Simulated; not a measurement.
How far PBE and r2SCAN part for ZrSiO4, pressure 30 GPa

Consider ZrSiO4 (space group I4_1/amd, No. 141; a = 6.678 Å, c = 6.024 Å).

(Cell as relaxed with PBE.)

Levels (PAW, earlier PAW set): PBE (420 eV, no spin-orbit coupling); r2SCAN (500 eV, no spin-orbit coupling).

Each level relaxes its own structure.

```json
[
 {"base": "volume per atom", "PBE": "11.19 Å³", "r2SCAN": "10.95 Å³"},
 {"base": "lattice parameter a", "PBE": "6.678 Å", "r2SCAN": "6.623 Å"}
]
```

One thing is altered: a hydrostatic pressure of 30 GPa.

```json
[
 {"quantity": "lattice parameter a", "PBE": "6.400 Å", "r2SCAN": "6.370 Å"},
 {"quantity": "c/a ratio", "PBE": "0.915", "r2SCAN": "0.915"}
]
```

PBE's lattice parameter a lies 0.0295 Å above r2SCAN's (0.5 %); the two agree on the c/a ratio. Neither level is exact; r2SCAN is the comparison here, not a measurement.

Load acts through the strain it causes; cell and atoms are relaxed under it. Whether these cells are dynamically stable was not tested. Competing high-pressure phases were not computed.
